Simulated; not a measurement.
```xyz
19
Lattice="21.5000 0.0000 0.0000 0.0000 20.0000 0.0000 0.0000 0.0000 2.6724" Properties=species:S:1:pos:R:3 pbc="T T T"
Mo     5.7602    10.0000     1.7608
Mo     6.9101     7.7830     0.0000
Mo     6.9101    12.2170     0.0000
Mo     8.2551     5.6788     0.9117
Mo     8.1345    10.0000     0.8861
Mo     8.2551    14.3212     0.9117
Mo     9.4422     7.7349     1.7863
Mo     9.4422    12.2651     1.7863
Mo    10.7500     5.5661     0.0000
Mo    10.7500    10.0000     0.0000
Mo    10.7500    14.4339     2.6724
Mo    12.0578     7.7349     0.8861
Mo    12.0578    12.2651     0.8861
Mo    13.2449     5.6788     1.7608
Mo    13.3655    10.0000     1.7863
Mo    13.2449    14.3212     1.7608
Mo    14.5899     7.7830     2.6724
Mo    14.5899    12.2170     2.6724
Mo    15.7398    10.0000     0.9117
```

Calculation: PBE (plane waves to 420 eV, PAW). Mesh 1×1×22. No spin polarisation, so a magnetic state wasn't tested. Isolated but for its images some 11 Å away. A model structure. Symmetry and one short period hold its shape; lower forms weren't sought. Values not marked SOC lack spin–orbit coupling. Buckling under compression is shut out by symmetry and the short period.

Q: Say what this body is, and give its properties.

A: Bare Mo wire along [111], 19 atoms a period. An idealised model, cut from the bulk lattice.
| Item | Result |
|---|---|
| largest distance between nuclei across the axis | 9.98 Å |
| energy over the bulk Mo | +990 meV/atom |
| PBE gap | none (under 0.01 eV) |
| crossings of the Fermi level between Γ and the zone edge (49 points) | 20, each for both spins (ideal conductance 20 × 2e²/h) |
| work function (PBE) | 4.32 eV |
| axial stiffness dF/dε | 324 nN |
